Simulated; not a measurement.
# The (111)B surface of zinc-blende ZnSe, Se-terminated, ideal Se-terminated 1x1 (bottom of the slab: 2 H on 4 bottom sites)

Calculation: PBE (plane waves to 420 eV, PAW).

Model: 34-atom slab, 12.4 Å thick at the start with caps and adatoms (thin: gaps and levels are the slab's own), 3x3x1 mesh, Fermi-Dirac 0.025 eV, dipole correction, 8 atoms held, the rest relaxed; start symmetry kept, larger cells not searched; no spin (no spin-polarised run to compare, though such a face may carry moments), no spin-orbit, no U. The slab shows no gap over 0.04 eV on its mesh. It is one candidate, not shown to be the stable structure of the face. The relaxation energy is for the whole 2x2 cell with both faces, not for the Se face alone: the Zn atoms of the partly H-capped bottom move most (up to 0.6 Å), while the Se face hardly moves.

```
Quantity                                        Result
-----------------------------  -----------------------
work function of the top face                  6.58 eV
energy released by relaxation                  1.05 eV
cost                           roughly 26 core-minutes
```
